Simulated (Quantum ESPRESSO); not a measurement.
Input and output of a self-consistent single point for BN (F-43m, 2 atoms in the cell) (Quantum ESPRESSO)

Method: PBE, GBRV 1.5 ultrasoft (PBE) pseudopotentials (plane waves; Quantum ESPRESSO).

Input:

```fortran
&CONTROL
   calculation = 'scf'
   prefix = 'pwscf'
   outdir = './tmp'
   pseudo_dir = './'
   tprnfor = .true.
   tstress = .true.
/
&SYSTEM
   ibrav = 0
   nat = 2
   ntyp = 2
   ecutwfc = 40
   ecutrho = 200
   occupations = 'fixed'
   nbnd = 8
/
&ELECTRONS
   conv_thr = 1e-10
   mixing_beta = 0.5
/
ATOMIC_SPECIES
B     10.8100  b_pbe_v1.4.uspp.F.UPF
N     14.0070  n_pbe_v1.2.uspp.F.UPF
ATOMIC_POSITIONS {angstrom}
B     0.00000000    0.00000000    0.00000000
N     2.68876950    2.68876950    2.68876950
K_POINTS {automatic}
13 13 13  0 0 0
CELL_PARAMETERS {angstrom}
   0.00000000     1.79251300     1.79251300
   1.79251300     0.00000000     1.79251300
   1.79251300     1.79251300     0.00000000
```

Output, abridged:

```
     Message from routine setup:
     using ibrav=0 with symmetry is DISCOURAGED, use correct ibrav instead
     G-vector sticks info
     --------------------
     sticks:   dense  smooth     PW     G-vecs:    dense   smooth      PW
     Sum         313     253     85                 3719     2685     537

     bravais-lattice index     =            0
     lattice parameter (alat)  =       4.7904  a.u.
     unit-cell volume          =      77.7345 (a.u.)^3
     number of atoms/cell      =            2
     number of atomic types    =            2
     number of electrons       =         8.00
     number of Kohn-Sham states=            8
     kinetic-energy cutoff     =      40.0000  Ry
     charge density cutoff     =     200.0000  Ry
     scf convergence threshold =      1.0E-10
     mixing beta               =       0.5000
     number of iterations used =            8  plain     mixing
     Exchange-correlation= SLA  PW   PBE  PBE
                           (   1   4   3   4   0   0   0)

     crystal axes: (cart. coord. in units of alat)
               a(1) = (   0.000000   0.707107   0.707107 )
               a(2) = (   0.707107   0.000000   0.707107 )
               a(3) = (   0.707107   0.707107   0.000000 )

     reciprocal axes: (cart. coord. in units 2 pi/alat)
               b(1) = ( -0.707107  0.707107  0.707107 )
               b(2) = (  0.707107 -0.707107  0.707107 )
               b(3) = (  0.707107  0.707107 -0.707107 )

     ./b_pbe_v1.4.uspp.F.UPF
     Pseudo is Ultrasoft + core correction, Zval =  3.0
     Using radial grid of  781 points,  4 beta functions with:
     Q(r) pseudized with  8 coefficients,  rinner =    1.100   1.100   1.100

     ./n_pbe_v1.2.uspp.F.UPF
     Pseudo is Ultrasoft + core correction, Zval =  5.0
     Using radial grid of  729 points,  4 beta functions with:
     Q(r) pseudized with  8 coefficients,  rinner =    0.900   0.900   0.900

     atomic species   valence    mass     pseudopotential
     B                 3.00    10.81000     B ( 1.00)
     N                 5.00    14.00700     N ( 1.00)

     24 Sym. Ops. (no inversion) found

   Cartesian axes

     site n.     atom                  positions (alat units)
         1        B      tau(   1) = (   0.0000000   0.0000000   0.0000000  )
         2        N      tau(   2) = (   1.0606602   1.0606602   1.0606602  )

     number of k points=    84
                       cart. coord. in units 2pi/alat
        k(    1) = (   0.0000000   0.0000000   0.0000000), wk =   0.0009103
        k(    2) = (   0.0543928   0.0543928  -0.0543928), wk =   0.0072827
        k(    3) = (   0.1087857   0.1087857  -0.1087857), wk =   0.0072827
   [... 81 lines left out ...]

     Dense  grid:     3719 G-vectors     FFT dimensions: (  24,  24,  24)

     Smooth grid:     2685 G-vectors     FFT dimensions: (  20,  20,  20)

     Initial potential from superposition of free atoms

     starting charge       7.9997, renormalised to       8.0000

     Self-consistent Calculation

     iteration #  1     ecut=    40.00 Ry     beta= 0.50
     Davidson diagonalization with overlap
     ethr =  1.00E-02,  avg # of iterations =  2.8

     total energy              =     -26.66839442 Ry
     estimated scf accuracy    <       0.22055356 Ry

     iteration #  2     ecut=    40.00 Ry     beta= 0.50
     Davidson diagonalization with overlap
     ethr =  2.76E-03,  avg # of iterations =  1.4

     total energy              =     -26.70709969 Ry
     estimated scf accuracy    <       0.02176834 Ry

     iteration #  3     ecut=    40.00 Ry     beta= 0.50
     Davidson diagonalization with overlap
     ethr =  2.72E-04,  avg # of iterations =  1.4

     total energy              =     -26.70894796 Ry
     estimated scf accuracy    <       0.00334756 Ry

   [... 4 blocks of this kind left out ...]

     iteration #  8     ecut=    40.00 Ry     beta= 0.50
     Davidson diagonalization with overlap
     ethr =  1.43E-10,  avg # of iterations =  1.1

     total energy              =     -26.70913094 Ry
     estimated scf accuracy    <          4.6E-10 Ry

     iteration #  9     ecut=    40.00 Ry     beta= 0.50
     Davidson diagonalization with overlap
     ethr =  5.78E-12,  avg # of iterations =  2.0

     End of self-consistent calculation

          k = 0.0000 0.0000 0.0000 (   331 PWs)   bands (ev):

    -8.9365  11.5671  11.5671  11.5671  20.5091  20.5091  20.5091  22.3651

          k = 0.0544 0.0544-0.0544 (   332 PWs)   bands (ev):

    -8.7896  10.7679  11.4072  11.4072  20.7290  20.7520  20.7520  22.8263

   [... 82 blocks of this kind left out ...]

     highest occupied, lowest unoccupied level (ev):    11.5671   16.1456

!    total energy              =     -26.70913094 Ry
     estimated scf accuracy    <          4.6E-11 Ry

     The total energy is the sum of the following terms:
     one-electron contribution =       4.88221867 Ry
     hartree contribution      =       3.56127410 Ry
     xc contribution           =      -8.59160543 Ry
     ewald contribution        =     -26.56101828 Ry

     convergence has been achieved in   9 iterations

     Forces acting on atoms (cartesian axes, Ry/au):

     atom    1 type  1   force =     0.00000000    0.00000000    0.00000000
     atom    2 type  2   force =     0.00000000    0.00000000    0.00000000

     Total force =     0.000000     Total SCF correction =     0.000000

          total   stress  (Ry/bohr**3)                   (kbar)     P=      128.83
   0.00087574   0.00000000  -0.00000000          128.83        0.00       -0.00
   0.00000000   0.00087574   0.00000000            0.00      128.83        0.00
   0.00000000   0.00000000   0.00087574            0.00        0.00      128.83

   JOB DONE.
```

The run converged in 9 iterations.

The starting cell comes from a database of computed structures (which also holds hypothetical and non-ambient phases and stackings), without a prior relaxation at this level. Its lattice was rescaled by a random factor within 2.5 % of one. With a pressure of about 13 GPa the cell is away from its equilibrium volume at this level. Another mesh or the band path of this cell gives a smaller gap, so this value is not converged in the mesh.
